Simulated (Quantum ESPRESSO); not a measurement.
# A short convergence ladder for H2 (P4/mmm, 1 atom in the cell)

```
H2
1.0
    2.65759     0.00000     0.00000
    0.00000     2.65759     0.00000
    0.00000     0.00000     0.98343
H
1
Direct
  0.00000   0.00000   0.50000
```

This is a hypothetical crystal of evenly spaced H atoms in chains along c, not molecular H2. All runs are without spin polarisation.

Base method: LDA (PW92), PseudoDojo standard norm-conserving (LDA) pseudopotentials (plane waves; Quantum ESPRESSO).

Base settings: ecutwfc = 75 Ry; occupations = smearing; smearing = fd; degauss = 0.000734986 Ry; potentials = {H: H.upf}; K_POINTS = automatic 9 9 24 0 0 0; conv_thr = 1e-08 Ry; mixing_beta = 0.5.

The count of work is k-points × plane waves × bands × iterations; it is no time. 

**The size of a vacancy's supercell**

On H2 (P4/mmm, 2 atoms in the cell), and larger cells.

Steps: 2 x 1 x 1 supercell, one H atom taken out, nothing relaxed; 2 x 2 x 1 supercell, one H atom taken out, nothing relaxed; and so on, with the mesh thinned in proportion.

Only quantities that move along the ladder and can be compared are tabulated.

| atoms | unrelaxed vacancy energy (eV) | count of work / last |
|---|---|---|
| 2 | 0.022 | 0.21 |
| 4 | 0.045 | 0.23 |
| 8 | 1.347 | 0.33 |
| 12 | 1.335 | 0.77 |
| 18 | 1.334 | 0.68 |
| 27 | -0.087 | 1.0 |

Smallest size that holds the unrelaxed vacancy energy within 0.1 eV: not settled: the last two steps still differ by 1.4 eV, over half the tolerance, so the ladder does not show it. The energy follows the cell's length along the chains, not the number of atoms. The cells of 2 and 4 atoms are one atom long along c, so taking out one atom and its periodic images removes a whole chain, and these two rows are no vacancy energies. The cells of 8, 12 and 18 atoms are two atoms long, and every second atom of a chain is missing. The cell of 27 atoms is three long, and the broken chain is left as H pairs. A real test needs much longer cells along c, and spin polarisation for the atoms left without a partner.

On the base run: the starting cell comes from a database of computed structures (which also holds hypothetical and non-ambient phases and stackings), without a prior relaxation at this level. Its lattice was rescaled by up to half a per cent.
